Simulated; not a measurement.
SrO: response to strain

The reference is SrO in the rock salt structure (space group Fm-3m, No. 225; a = 5.122 Å). Axes: x, y, z lie along the cube axes.

Strains are applied to the cell and any free atomic positions relax.

Calculations: PBEsol (plane waves to 420 eV, PAW, spin-orbit coupling left out).

Candidates:
(a) tensor shear ε_xy = +1.14 %
(b) tensor shear ε_xy = +2.00 %
(c) tensor shear ε_xy = +1.43 %

Notes on the quantities. energy relative to the base: free energy F.

Question: Order them by energy relative to the base, highest first.

Answer: (b) tensor shear ε_xy = +2.00 % (+4.6 meV/atom), (c) tensor shear ε_xy = +1.43 % (+2.3 meV/atom), (a) tensor shear ε_xy = +1.14 % (+1.5 meV/atom)

Whether these cells are dynamically stable was not tested.

The program is a code for electronic structure.
